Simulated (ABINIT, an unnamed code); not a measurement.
An unnamed-code input for a self-consistent single point of FeS2 (Pnnm, 6 atoms in the cell) (DFT, LDA (PW92), plane waves, default PAW files made with PBE):

Unnamed-code input:
```yaml
# FeS2
crystal:
  lattice:
    - [4.50572400, 0.00000000, 0.00000000]
    - [0.00000000, 5.49420700, 0.00000000]
    - [0.00000000, 0.00000000, 3.43883600]
  atoms:
    - { symbol: Fe, position_ang: [2.25286200, 2.74710350, 1.71941800] }
    - { symbol: Fe, position_ang: [0.00000000, 0.00000000, 0.00000000] }
    - { symbol: S, position_ang: [1.34986985, 4.82490270, 1.71941800] }
    - { symbol: S, position_ang: [3.15585415, 0.66930430, 1.71941800] }
    - { symbol: S, position_ang: [3.60273185, 3.41640780, 0.00000000] }
    - { symbol: S, position_ang: [0.90299215, 2.07779920, 0.00000000] }
kpoints:
  mp_grid: { grid: [4, 3, 5] }
hamiltonian:
  xc: lda
  pseudopotentials: { kind: paw }
scf:
  occupations: { method: fixed }
output:
  forces: true
  eigenvalues: true
  stress: true
```

Task: Give the ABINIT input for the same structure, mesh, smearing and functional.

Result: This is the input that was run; spellings and numerical settings could be chosen otherwise.

```
# FeS2, JTH v2.0 LDA PAW
pp_dirpath "./"
pseudos "Fe.LDA_PW-JTH.xml, S.LDA_PW-JTH.xml"
acell 3*1.0
rprim
         8.5145843532    0.0000000000    0.0000000000
         0.0000000000   10.3825465020    0.0000000000
         0.0000000000    0.0000000000    6.4984582275
natom 6
ntypat 2
znucl 26 16
typat 1 1 2 2 2 2
xred
         0.5000000000    0.5000000000    0.5000000000
         0.0000000000    0.0000000000    0.0000000000
         0.2995900000    0.8781800000    0.5000000000
         0.7004100000    0.1218200000    0.5000000000
         0.7995900000    0.6218200000    0.0000000000
         0.2004100000    0.3781800000    0.0000000000
ecut 60 Ry
pawecutdg 120 Ry
ixc 7
occopt 1
nband 32
kptopt 1
ngkpt 4 3 5
nshiftk 1
shiftk 0 0 0
nstep 50
tolvrs 1.0e-10
prtwf 0
prtden 0
prtvol 1
enunit 1
```

Basis, cutoffs, solver keys and any potentials are the target program's own. This input uses DFT, LDA (PW92), plane waves, PAW (JTH v2.0 LDA PAW). LDA parametrisations can differ slightly between programs.

The starting cell comes from a database of computed structures (which also holds hypothetical and non-ambient phases and stackings), without a prior relaxation at this level. Its lattice was rescaled by a random factor within 2.5 % of one.
